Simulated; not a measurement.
## Several settings converged on CoGa (P4mm, 2 atoms in the cell)

```yaml
crystal:
  lattice:
    - [2.88864, 0.00000, 0.00000]
    - [0.00000, 2.88864, 0.00000]
    - [0.00000, 0.00000, 2.88864]
  atoms:
    - { symbol: Ga, position: [0.50000, 0.50000, 0.51731] }
    - { symbol: Co, position: [0.00000, 0.00000, 0.00000] }
```

Base method: PBE (plane waves, PAW).

Base settings: basis.ecutwfc = 420 eV; kpoints.mp_grid.grid = 11 11 11; hamiltonian.xc = pbe; hamiltonian.pseudopotentials = {kind: paw} (the program's default PAW files); scf.occupations.method = gaussian; scf.occupations.width = 0.1 eV.

The count of work is k-points × plane waves × bands × iterations; it is no time. 

**The width of Fermi-Dirac smearing**

In this ladder: kpoints.mp_grid.grid = 18 18 18; scf.occupations.method = fermi_dirac.

Narrow widths need finer meshes than wide ones, so the last steps can hold mesh noise.

Only quantities that move along the ladder and can be compared are tabulated; pressure and forces are left out, as mesh noise rules them at narrow widths.

| scf.occupations.width | free energy less the last step's (meV/atom) | energy extrapolated to zero width less the last step's (meV/atom) |
|---|---|---|
| 1 eV | -1219.98 | -72.36 |
| 0.5 eV | -307.65 | 14.76 |
| 0.3 eV | -99.47 | 11.54 |
| 0.2 eV | -39.27 | 2.72 |
| 0.1 eV | -7.80 | -0.36 |
| 0.05 eV | 0.00 | 0.00 |

Widest scf.occupations.width that holds the free energy within 5 meV/atom: not settled: the last two steps still differ by 7.8 meV/atom, over half the tolerance, so the ladder does not show it.

Widest scf.occupations.width that holds the energy extrapolated to zero width within 2 meV/atom of the last step, with all finer ones: 0.1 eV; the step before is off by 2.7 meV/atom.

The extrapolation to zero width removes most of the smearing's effect on the energy.

**The width of Methfessel-Paxton smearing**

In this ladder: kpoints.mp_grid.grid = 18 18 18; scf.occupations.method = methfessel_paxton.

Narrow widths need finer meshes than wide ones, so the last steps can hold mesh noise.

Only quantities that move along the ladder and can be compared are tabulated; pressure and forces are left out, as mesh noise rules them at narrow widths.

```csv
scf.occupations.width,free energy less the last step's (meV/atom)
0.5 eV,1.49
0.3 eV,0.12
0.2 eV,0.36
0.1 eV,0.24
0.05 eV,0.00
```

Widest scf.occupations.width that holds the free energy within 1 meV/atom of the last step, with all finer ones: 0.3 eV; the step before is off by 1.5 meV/atom.

**The mesh under tetrahedron occupations**

In this ladder: scf.occupations.method = tetrahedron; scf.occupations.width = default.

Only quantities that move along the ladder and can be compared are tabulated.

```tsv
kpoints.mp_grid.grid	free energy less the last step's (meV/atom)	pressure (GPa)	count of work / last
5 5 5	-8.11	-1.15	0.012
6 6 6	-10.17	-1.27	0.031
7 7 7	1.24	-1.18	0.027
9 9 9	-1.59	-1.16	0.051
11 11 11	-0.22	-1.15	0.086
14 14 14	-0.14	-1.15	0.20
17 17 17	-0.04	-1.14	0.28
21 21 21	0.00	-1.14	0.49
26 26 26	0.00	-1.14	1.0
```

Coarsest kpoints.mp_grid.grid that holds the free energy within 5 meV/atom of the last step, with all finer ones: 7 7 7, at 0.027 of the last step's count of work; the step before is off by 10 meV/atom.

Coarsest kpoints.mp_grid.grid that holds the pressure within 0.05 GPa of the last step, with all finer ones: 7 7 7, at 0.027 of the last step's count of work; the step before is off by 0.13 GPa.

On the base run: the starting cell has typed, rounded lattice constants, without a prior relaxation at this level. Its lattice was rescaled by up to half a per cent. One atom was moved a little off its site on purpose. Spin polarisation is off. The program's pressure includes its estimate of the finite-basis (Pulay) stress.

Left out of this page: 4 runs of the series outside the window shown, repeating another row's setting, or not comparable; 1 run of the series unsound by tests on forces, stress, charge or solver warnings.

Keys are those of the program.
